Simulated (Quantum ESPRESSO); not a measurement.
A self-consistent single point of LaYAl4 (P1, 6 atoms in the cell) with Quantum ESPRESSO.

Method of the run: LDA (PZ), GBRV 1.5 ultrasoft (LDA) pseudopotentials (plane waves; Quantum ESPRESSO 7.5).

```
LaYAl4
1.0
    0.00000     4.01128     4.01128
    4.01128     0.00000     4.01128
    4.01128     4.01128     0.00000
La Y Al
1 1 4
Direct
  0.24985   0.25878   0.25406
  0.00314   0.00171   0.99969
  0.63391   0.12252   0.61738
  0.61971   0.63353   0.62786
  0.11804   0.61501   0.62327
  0.62535   0.61845   0.12774
```

Reference input (self-consistent single point, DFT, LDA (PZ), plane waves, GBRV 1.5 ultrasoft (LDA) pseudopotentials): ecutwfc = 40 Ry; ecutrho = 320 Ry; occupations = smearing; smearing = marzari-vanderbilt; degauss = 0.0073499 Ry; potentials = {La: la_lda_v1.uspp.F.UPF, Y: y_lda_v1.4.uspp.F.UPF, Al: al_lda_v1.uspp.F.UPF}; K_POINTS = automatic 4 4 4 0 0 0; conv_thr = 1e-10 Ry; mixing_beta = 0.5. This run's input differs from it in these lines:

```diff
@@ -16,2 +16,3 @@
  degauss = 0.0073499
+ nbnd = 17
 /
```

Output, abridged:

```
     Self-consistent Calculation

     iteration #  1     ecut=    40.00 Ry     beta= 0.50

     Threshold (ethr) on eigenvalues was too large:
     Diagonalizing with lowered threshold

     negative rho (up, down):  6.640E-02 0.000E+00

     total energy              =    -221.76167401 Ry
     estimated scf accuracy    <       0.11743863 Ry

     iteration #  2     ecut=    40.00 Ry     beta= 0.50

     negative rho (up, down):  6.641E-02 0.000E+00

     total energy              =    -221.79653894 Ry
     estimated scf accuracy    <       0.03671404 Ry

     iteration #  3     ecut=    40.00 Ry     beta= 0.50

   [... lines left out ...]
     c_bands:  1 eigenvalues not converged
     c_bands:  2 eigenvalues not converged
     c_bands:  2 eigenvalues not converged
     c_bands:  1 eigenvalues not converged
     c_bands:  1 eigenvalues not converged
     c_bands:  1 eigenvalues not converged
     c_bands:  1 eigenvalues not converged

     negative rho (up, down):  6.076E-02 0.000E+00

     total energy              =    -221.80205479 Ry
     estimated scf accuracy    <          6.4E-10 Ry

     iteration # 27     ecut=    40.00 Ry     beta= 0.50
     c_bands:  1 eigenvalues not converged

     negative rho (up, down):  6.076E-02 0.000E+00
     End of self-consistent calculation

     the Fermi energy is    10.5549 ev

!    total energy              =    -221.80205479 Ry
     estimated scf accuracy    <          5.5E-11 Ry
     smearing contrib. (-TS)   =       0.00000000 Ry
     internal energy E=F+TS    =    -221.80205479 Ry

     convergence has been achieved in  27 iterations

     negative rho (up, down):  6.076E-02 0.000E+00

     Forces acting on atoms (cartesian axes, Ry/au):

     atom    1 type  1   force =    -0.00497280   -0.00216091   -0.00455363
     atom    2 type  2   force =    -0.00127629   -0.00114402   -0.00248939
     atom    3 type  3   force =     0.00898580   -0.00448826    0.00160396
     atom    4 type  3   force =    -0.00855371   -0.00349703   -0.00638896
     atom    5 type  3   force =     0.00088582    0.00943394    0.01209459
   [... lines left out ...]
     Total force =     0.023513     Total SCF correction =     0.000017
   [... lines left out ...]

     negative rho (up, down):  6.076E-02 0.000E+00
          total   stress  (Ry/bohr**3)                   (kbar)     P=      -38.16
  -0.00026430   0.00000625   0.00000375          -38.88        0.92        0.55
   0.00000625  -0.00025835   0.00000507            0.92      -38.01        0.75
   0.00000375   0.00000507  -0.00025560            0.55        0.75      -37.60

   JOB DONE.
```

The run converged in 27 iterations. Against the reference run the free energy goes up by 60.6 meV/atom, the pressure moves little (-3.83 to -3.82 GPa) and the largest force goes from 0.472 to 0.395 eV/Å. The cell has 34 valence electrons, so 17 bands leave no empty states: every band is forced full at every k-point and the smearing can't act. For this metal that is a wrong occupation, and the energy, forces and Fermi energy printed here aren't usable, although the run reports convergence.

The starting cell comes from a database of computed structures (which also holds hypothetical and non-ambient phases and stackings), without a prior relaxation at this level. Its atoms were displaced at random from the sites of space group no. 216. With a pressure of about -4 GPa the cell is away from its equilibrium volume at this level.

Cost on one core of a shared machine: roughly 6 min.
